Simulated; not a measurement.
Starting structure for the (11-22) surface of hexagonal WC in its 1x1 cell (cut with top plane C + W, bottom plane C + W), outermost plane spacing 1.02 Å in the ideal cut.

```yaml
crystal:
  lattice:
    - [4.07949, 0.00000, 0.00000]
    - [0.00000, 5.06115, 0.00000]
    - [0.00000, 0.00000, 26.50000]
  atoms:
    - { symbol: C, position: [0.75653, 0.66667, 0.30764] }
    - { symbol: W, position: [0.25653, 0.50000, 0.30764] }
    - { symbol: C, position: [0.01306, 0.16667, 0.34611] }
    - { symbol: W, position: [0.51306, 0.00000, 0.34611] }
    - { symbol: C, position: [0.26958, 0.66667, 0.38458] }
    - { symbol: W, position: [0.76958, 0.50000, 0.38458] }
    - { symbol: C, position: [0.52611, 0.16667, 0.42305] }
    - { symbol: W, position: [0.02611, 0.00000, 0.42305] }
    - { symbol: C, position: [0.78264, 0.66667, 0.46153] }
    - { symbol: W, position: [0.28264, 0.50000, 0.46153] }
    - { symbol: C, position: [0.03917, 0.16667, 0.50000] }
    - { symbol: W, position: [0.53917, 0.00000, 0.50000] }
    - { symbol: C, position: [0.29570, 0.66667, 0.53847] }
    - { symbol: W, position: [0.79570, 0.50000, 0.53847] }
    - { symbol: C, position: [0.55223, 0.16667, 0.57695] }
    - { symbol: W, position: [0.05223, 0.00000, 0.57695] }
    - { symbol: C, position: [0.80875, 0.66667, 0.61542] }
    - { symbol: W, position: [0.30875, 0.50000, 0.61542] }
    - { symbol: C, position: [0.06528, 0.16667, 0.65389] }
    - { symbol: W, position: [0.56528, 0.00000, 0.65389] }
    - { symbol: C, position: [0.32181, 0.66667, 0.69236] }
    - { symbol: W, position: [0.82181, 0.50000, 0.69236] }
```

All values below come from PBE (plane waves to 420 eV, PAW).

Set-up: 22 atoms, C11W11, 10.2 Å thick at the start (thin: gaps and levels are the slab's own); mesh 9x8x1; 0.1 eV smearing; dipole correction on; all atoms relaxed; held to the start's symmetry, so lower structures may exist; no spin, no spin-orbit, no U.

**Question.** Which atoms move most when this structure relaxes, how far, and what energy is gained?

**Answer.** the energy falls by 0.59 eV. Moves over a fifth of the largest (Å, atoms counted from 1):

| atom | Δx | Δy | Δz |
|---|---|---|---|
| C1 | -0.16 | -0.05 | 0.01 |
| C21 | 0.16 | -0.05 | -0.01 |
| W2 | -0.01 | 0.00 | 0.10 |
| W22 | 0.01 | 0.00 | -0.10 |
| C3 | 0.04 | 0.03 | 0.06 |
| C19 | -0.04 | 0.03 | -0.06 |
| W4 | 0.02 | 0.03 | -0.01 |
| W20 | -0.02 | 0.03 | 0.01 |

Path of the relaxation:

```csv
step,E − E_final (eV),largest force component (eV/Å)
1,0.586,1.977
2,0.223,1.226
3,0.050,0.499
5,0.011,0.232
6,0.001,0.037
7,0.000,0.012
```
